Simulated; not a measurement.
The reference is C in the diamond structure (space group Fd-3m, No. 227; a = 3.5317 Å). Axes: x, y, z lie along the cube axes.

All numbers come from LDA (PAW, spin-orbit coupling left out).

Base values:

- Band gap = 4.17 eV
- Smallest direct gap = 5.62 eV

Now apply this change: tensile biaxial strain of 1.00 % in the plane normal to [001], as in epitaxy on a mismatched substrate; the out-of-plane cell vector and the atoms relax.

### Question
Predict the new band gap.

### Answer
The band gap falls by 0.37 eV to 3.80 eV.

### Question
What happens to the smallest direct gap?

### Answer
The smallest direct gap falls by 0.277 eV (5.62 eV → 5.35 eV).

### Question
What does the calculation give for the in-plane stress after the change?

### Answer
The mean in-plane stress (compression positive) is -11.7 GPa.

### Question
Estimate the effect on the hole mass.

### Answer
The hole mass amounts to 0.55 mₑ out of plane, 0.28 mₑ in plane (at Γ).

Masses are band curvatures over ±0.01 Å⁻¹ around the edge. Whether these cells are dynamically stable was not tested.
